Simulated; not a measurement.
Cell and atoms of liquid or glassy (it is in mid-quench) Si$_{30}$N$_{40}$H$_{6}$: The frame is taken from the quench, at a set temperature of 2392 K (mean kinetic temperature of the ramp that ends there 2701 K), run with the CHGNet potential and a short-range wall. N atoms were pushed apart under 1.9 Å during the dynamics, to hinder bonds among them. The volume is set by the preparation, not predicted. It is a model cell: composition and starting density were chosen by hand, and all elements were melted together. Formal charges leave 6 electrons over. Levels lie close to the Fermi energy in this frame, and no moments were tried. The stretch lasted under a few ps.

```xyz
76
Lattice="9.3589 0.0000 0.0000 0.0000 9.3589 0.0000 0.0000 0.0000 9.3589" Properties=species:S:1:pos:R:3 pbc="T T T"
Si     0.9012     6.8726     3.7096
Si     8.1705     6.5911     1.5539
Si     4.7344     8.3003     5.1122
Si     3.9381     6.8591     9.2192
Si     7.2412     3.2875     1.8206
Si     0.0930     6.2623     5.8526
Si     0.3145     3.7148     4.0142
Si     5.5671     1.7360     3.0092
Si     9.2068     2.2958     6.5583
Si     5.3078     3.4226     5.0543
Si     6.1401     8.0440     2.4912
Si     2.1404     1.4662     8.8834
Si     4.4211     6.3429     3.0751
Si     5.4767     1.6381     7.0147
Si     4.8263     0.1391     9.2253
Si     4.0621     4.6872     7.0873
Si     7.7978     9.2510     5.8959
Si     1.2632     0.2576     5.0995
Si     0.6515     7.5764     0.4402
Si     7.9155     6.4683     8.0453
Si     4.2558     2.8701     0.5541
Si     2.8500     1.9321     3.9133
Si     8.5374     1.2877     0.2496
Si     7.6266     1.9720     4.5844
Si     8.2759     3.9542     7.9876
Si     2.4205     7.0885     7.4107
Si     2.4667     4.9346     4.6978
Si     5.6372     5.1531     0.6222
Si     5.9867     7.9312     7.4239
Si     3.7409     0.0044     2.2266
N      1.9983     6.6796     9.2618
N      9.0010     6.4187     9.2210
N      5.7163     3.5118     0.5549
N      4.1190     5.3188     8.4821
N      8.4447     5.1815     6.8150
N      0.6052     0.3240     0.2343
N      8.0107     1.9621     1.8868
N      1.1139     1.3382     6.7042
N      0.1533     5.4983     4.2440
N      1.5886     5.4565     6.7030
N      2.5077     6.5058     3.5426
N      3.0518     7.1739     4.8596
N      4.6155     8.1118     3.1786
N      7.9935     7.8720     6.7933
N      1.9136     3.0697     4.4311
N      5.4046     3.4930     6.6958
N      7.0200     1.4262     6.2130
N      0.0492     3.6481     2.1508
N      4.2192     1.6922     8.3106
N      3.4997     8.5485     0.2312
N      4.9468     6.5695     6.4053
N      7.1915     7.7169     1.3922
N      4.9164     9.1310     6.8305
N      8.7450     0.6906     4.5689
N      2.5693     3.2674     0.1220
N      6.5219     9.1871     8.7223
N      7.1885     5.2484     1.6253
N      3.4823     1.9426     2.1670
N      2.1429     0.2609     3.8069
N      6.2761     6.3331     8.3038
N      4.4883     1.6079     4.8586
N      0.7895     7.7386     5.2910
N      5.4889     0.5324     1.8862
N      0.3539     6.9815     2.0322
N      6.4308     3.1296     3.5560
N      6.5899     8.1501     4.3417
N      4.6225     6.3525     1.3887
N      8.4782     2.1903     8.2340
N      4.1371     4.7925     4.3722
N      8.5489     3.1439     5.2620
H      5.5617     6.1475     5.5618
H      0.8451     2.9272     2.1021
H      1.4368     4.5139     7.3497
H      7.2458     7.7992     5.1216
H      2.5340     3.6103     8.4918
H      6.8717     8.8317     0.3588
```

The numbers are results of PBE, scalar-relativistic without spin-orbit coupling (plane waves to 420 eV, PAW), not measurements. Sampling: the zone centre alone; Fermi-Dirac width 0.1 eV; no spin polarisation. One k-point is coarse where levels lie close to the Fermi energy, as here: forces can move by some tenths of an eV/Å on a denser mesh.

### Question
What static pressure (without the ions' kinetic part) does the frame have on this sampling and cutoff?

### Answer
6.02 GPa

### Question
What forces act on the atoms?

### Answer

| atom | Fx | Fy | Fz |
|---|---|---|---|
| Si1 | -1.52 | 3.18 | -4.03 |
| Si2 | 3.92 | -6.94 | -1.63 |
| Si3 | -0.35 | -2.69 | 0.70 |
| Si4 | -4.21 | -0.39 | 1.42 |
| Si5 | -0.78 | 10.13 | -0.85 |
| Si6 | -0.29 | -2.08 | 2.17 |
| Si7 | -1.16 | 1.27 | -2.88 |
| Si8 | -2.29 | -1.39 | 2.38 |
| Si9 | -1.32 | -0.40 | 2.05 |
| Si10 | -3.75 | 1.01 | -3.98 |
| Si11 | 1.46 | 3.42 | 3.29 |
| Si12 | -1.54 | -1.06 | -0.43 |
| Si13 | -3.42 | -1.67 | 2.00 |
| Si14 | -1.95 | -0.89 | -1.03 |
| Si15 | 2.22 | 2.32 | -1.76 |
| Si16 | 1.39 | -0.88 | -6.14 |
| Si17 | 0.95 | 1.34 | -2.37 |
| Si18 | -6.13 | -1.64 | 4.57 |
| Si19 | 3.96 | 2.31 | 0.16 |
| Si20 | -0.24 | -0.94 | -3.06 |
| Si21 | -6.06 | -3.04 | -1.11 |
| Si22 | 4.16 | -4.41 | -2.36 |
| Si23 | 0.17 | -1.39 | 3.39 |
| Si24 | -0.94 | -1.64 | -1.53 |
| Si25 | -0.52 | 0.75 | 2.01 |
| Si26 | -1.71 | -1.19 | 0.50 |
| Si27 | 1.23 | 0.13 | 2.15 |
| Si28 | 2.96 | 4.86 | -1.77 |
| Si29 | 0.14 | -3.02 | 1.70 |
| Si30 | -1.32 | 0.72 | -0.80 |
| N31 | 2.72 | 0.87 | -2.63 |
| N32 | -2.00 | 0.63 | 0.99 |
| N33 | 2.71 | -1.35 | 1.97 |
| N34 | 0.28 | 0.47 | 6.63 |
| N35 | -1.39 | 2.66 | 0.35 |
| N36 | 0.70 | -1.12 | -0.05 |
| N37 | 1.80 | -7.66 | -3.65 |
| N38 | 3.93 | -3.53 | -1.26 |
| N39 | -0.19 | -2.53 | 2.08 |
| N40 | 1.21 | -0.35 | -0.69 |
| N41 | 4.26 | -0.69 | 0.83 |
| N42 | 1.63 | -0.50 | 1.38 |
| N43 | -3.86 | 0.28 | 0.39 |
| N44 | -1.79 | -0.82 | 1.13 |
| N45 | -3.65 | 6.56 | 1.49 |
| N46 | 0.95 | -0.73 | 1.21 |
| N47 | -0.39 | -1.01 | -0.28 |
| N48 | 1.99 | 0.48 | 4.28 |
| N49 | 1.52 | -0.94 | 3.47 |
| N50 | 1.16 | 2.23 | 2.69 |
| N51 | 1.98 | 0.89 | -4.18 |
| N52 | -3.36 | 6.33 | -1.32 |
| N53 | 0.13 | 1.03 | -2.89 |
| N54 | 1.41 | -2.80 | 1.68 |
| N55 | -0.90 | -1.36 | -0.30 |
| N56 | -1.97 | 0.39 | 1.08 |
| N57 | -2.08 | -5.02 | 0.53 |
| N58 | 1.76 | -0.02 | 0.77 |
| N59 | 4.28 | 2.69 | -3.60 |
| N60 | 0.35 | 0.72 | 2.75 |
| N61 | 0.48 | 2.67 | -2.70 |
| N62 | -0.61 | 1.28 | -1.86 |
| N63 | 0.26 | -2.57 | -2.17 |
| N64 | 1.25 | 1.55 | 4.08 |
| N65 | 0.03 | 0.72 | 1.32 |
| N66 | -0.89 | 0.71 | 2.23 |
| N67 | 0.62 | -1.99 | -0.57 |
| N68 | -0.18 | 2.42 | -2.03 |
| N69 | 3.44 | -1.58 | -0.77 |
| N70 | 2.15 | 3.11 | -1.51 |
| H71 | -1.20 | 0.72 | 2.14 |
| H72 | -1.35 | 0.53 | -0.96 |
| H73 | 0.00 | 2.63 | -1.74 |
| H74 | -0.71 | -1.72 | -2.18 |
| H75 | 0.17 | 0.45 | 0.57 |
| H76 | 0.27 | -0.53 | -1.40 |
(forces in eV/Å)
